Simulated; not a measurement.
A structure of fcc Pt (0 0 1) on litharge SnO (0 0 1) (film strained to the substrate, started from cuts of the bulks and a machine-learned relaxation; slabs O4Sn6 and Pt12, which can lie off the formulas) off equilibrium:

```yaml
crystal:
  lattice:
    - [3.86802, 0.00000, 0.06757]
    - [0.00000, 3.86802, -0.03955]
    - [-0.79554, -1.57978, 27.32102]
  atoms:
    - { symbol: O, position: [0.54750, 0.53876, 0.16900] }
    - { symbol: O, position: [0.04701, 0.03887, 0.16893] }
    - { symbol: Sn, position: [0.03974, 0.51611, 0.12550] }
    - { symbol: Sn, position: [0.50256, 0.96197, 0.03815] }
    - { symbol: O, position: [0.56906, 0.63985, 0.37610] }
    - { symbol: O, position: [0.06926, 0.13972, 0.37618] }
    - { symbol: Sn, position: [0.06579, 0.61945, 0.33401] }
    - { symbol: Sn, position: [0.55054, 0.05895, 0.21105] }
    - { symbol: Sn, position: [0.95312, 0.71613, 0.51400] }
    - { symbol: Sn, position: [0.56466, 0.16094, 0.41956] }
    - { symbol: Pt, position: [0.45205, 0.29196, 0.66055] }
    - { symbol: Pt, position: [0.95179, 0.79185, 0.66051] }
    - { symbol: Pt, position: [0.94885, 0.25123, 0.58341] }
    - { symbol: Pt, position: [0.45104, 0.75159, 0.58314] }
    - { symbol: Pt, position: [0.46982, 0.36247, 0.81486] }
    - { symbol: Pt, position: [0.96975, 0.86256, 0.81512] }
    - { symbol: Pt, position: [0.95846, 0.32896, 0.73775] }
    - { symbol: Pt, position: [0.45872, 0.82888, 0.73779] }
    - { symbol: Pt, position: [0.49170, 0.43066, 0.96931] }
    - { symbol: Pt, position: [0.99286, 0.93092, 0.96926] }
    - { symbol: Pt, position: [0.98099, 0.39716, 0.89195] }
    - { symbol: Pt, position: [0.48085, 0.89714, 0.89225] }
```

The numbers are results of PBE (plane waves to 420 eV, PAW), not measurements. Scalar-relativistic, without spin–orbit coupling; the runs are not spin-polarised. Its k-point mesh 8×8×1, Fermi–Dirac width 0.05 eV.

**Question.** What forces act on the atoms (eV/Å, in the order given), and what is the pressure?

**Answer.** 
```tsv
atom	Fx	Fy	Fz
O1	-0.056	-0.007	-0.046
O2	-0.012	-0.022	-0.030
Sn3	0.033	0.020	0.218
Sn4	-0.040	0.041	0.356
O5	-0.041	0.007	0.072
O6	-0.129	0.004	0.097
Sn7	-0.034	0.001	-0.150
Sn8	-0.015	-0.004	0.115
Sn9	-0.041	0.012	-0.284
Sn10	0.094	0.000	-0.163
Pt11	0.013	-0.018	0.131
Pt12	0.034	-0.012	0.401
Pt13	0.074	0.014	0.252
Pt14	0.015	0.000	0.265
Pt15	0.000	0.002	-0.083
Pt16	-0.003	0.013	-0.059
Pt17	0.036	-0.015	0.082
Pt18	-0.001	-0.012	0.014
Pt19	0.029	-0.002	-0.328
Pt20	0.001	0.011	-0.328
Pt21	0.010	-0.021	-0.108
Pt22	0.031	-0.013	-0.423
```

Pressure: 0.36 GPa.
